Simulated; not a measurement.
A geometry from early in the relaxation of W on the 1x1 (10-10) surface of wurtzite AlN (cut with top plane Al + N), one in a 2x1 cell, started at the site 'hollow Al-Al-N-N'.

Host crystal: wurtzite AlN, with a band gap (PBE, scalar-relativistic without spin-orbit coupling).

```
CELL_PARAMETERS angstrom
      6.26051     0.00000     0.00000
      0.00000     5.01816     0.00000
      0.00000     0.00000    28.50000
ATOMIC_POSITIONS crystal
  Al 0.25000 0.02241 0.35083
  Al 0.75000 0.02241 0.35083
  N  0.25000 0.37314 0.34316
  N  0.75000 0.37314 0.34316
  Al 0.00000 0.48987 0.37024
  Al 0.50000 0.48987 0.37024
  N  0.00000 0.87145 0.37292
  N  0.50000 0.87145 0.37292
  Al 0.00000 0.99850 0.43815
  Al 0.50000 0.99850 0.43815
  N  0.00000 0.37756 0.43675
  N  0.50000 0.37756 0.43675
  Al 0.25000 0.49439 0.46754
  Al 0.75000 0.49439 0.46754
  N  0.25000 0.87668 0.46832
  N  0.75000 0.87668 0.46832
  Al 0.25000 0.99439 0.53246
  Al 0.75000 0.99439 0.53246
  N  0.25000 0.37668 0.53168
  N  0.75000 0.37668 0.53168
  Al 0.00000 0.49850 0.56185
  Al 0.50000 0.49850 0.56185
  N  0.00000 0.87756 0.56325
  N  0.50000 0.87756 0.56325
  Al 0.00000 0.98987 0.62976
  Al 0.50000 0.98987 0.62976
  N  0.00000 0.37145 0.62708
  N  0.50000 0.37145 0.62708
  Al 0.25000 0.52241 0.64917
  Al 0.75000 0.52241 0.64917
  N  0.25000 0.87314 0.65684
  N  0.75000 0.87314 0.65684
  W  0.03432 0.68066 0.73473
```

Set-up: 33 atoms, 8.9 Å thick at the start under the adsorbate (thin: gaps and levels are the slab's own); mesh 3x4x1; 0.01 eV smearing; dipole correction on; one frame; symmetry of the start imposed; spin-polarised, no spin-orbit, no U, no dispersion correction.

Task: Which of the free atoms feel forces over three tenths of the largest in PBE, and what are they? Held atoms (counted from 1): 1, 2, 3, 4, 5, 6, 7, 8, 9, 10, 11, 12, 13, 14, 15, 16.

Result: 

```json
[
 {"atom": "Al29", "Fx (eV/Å)": "-0.12", "Fy": "-0.88", "Fz": "0.78"},
 {"atom": "Al30", "Fx (eV/Å)": "0.25", "Fy": "-0.58", "Fz": "0.80"},
 {"atom": "N27", "Fx (eV/Å)": "-0.03", "Fy": "-0.10", "Fz": "-0.79"},
 {"atom": "W33", "Fx (eV/Å)": "0.00", "Fy": "0.13", "Fz": "-0.63"},
 {"atom": "Al25", "Fx (eV/Å)": "-0.13", "Fy": "0.43", "Fz": "-0.34"},
 {"atom": "N31", "Fx (eV/Å)": "-0.20", "Fy": "0.41", "Fz": "0.23"},
 {"atom": "Al26", "Fx (eV/Å)": "0.12", "Fy": "0.38", "Fz": "-0.07"}
]
```
